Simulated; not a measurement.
# Cu2ZnSnSe4 (kesterite structure, I-4, No. 82, 8 atoms in the cell; start mp-1078918)

Calculation: PBE0 (plane waves, PAW).

Numerical settings: plane-wave cutoff 460 eV, 6×6×6 k mesh, Fermi–Dirac smearing 0.01 eV, no spin polarisation, scalar-relativistic PAW data made under PBE.

Cell (relaxed with PBEsol):

```yaml
crystal:
  lattice:
    - [-2.83010, 2.83010, 5.65612]
    - [2.83010, -2.83010, 5.65612]
    - [2.83010, 2.83010, -5.65612]
  atoms:
    - { symbol: Zn, position: [0.75000, 0.25000, 0.50000] }
    - { symbol: Cu, position: [0.25000, 0.75000, 0.50000] }
    - { symbol: Cu, position: [0.00000, 0.00000, 0.00000] }
    - { symbol: Sn, position: [0.50000, 0.50000, 0.00000] }
    - { symbol: Se, position: [0.63006, 0.64003, 0.53150] }
    - { symbol: Se, position: [0.35997, 0.89147, 0.99002] }
    - { symbol: Se, position: [0.10853, 0.09855, 0.46850] }
    - { symbol: Se, position: [0.90145, 0.36994, 0.00998] }
```

For Cu2ZnSnSe4 (kesterite structure, I-4, No. 82, 8 atoms in the cell; start mp-1078918), the band gap is 1.32 eV (on the SCF k mesh).

Note: cell and atoms aren't relaxed at this level (largest force component 0.47 eV/Å, pressure 1.7 GPa).

Spin–orbit coupling is not included.

Computed values are for the static lattice.

The result took roughly 30 core-minutes.

A start named mp-… is a Materials Project structure, which need not be a measured phase.

The program is a first-principles code.
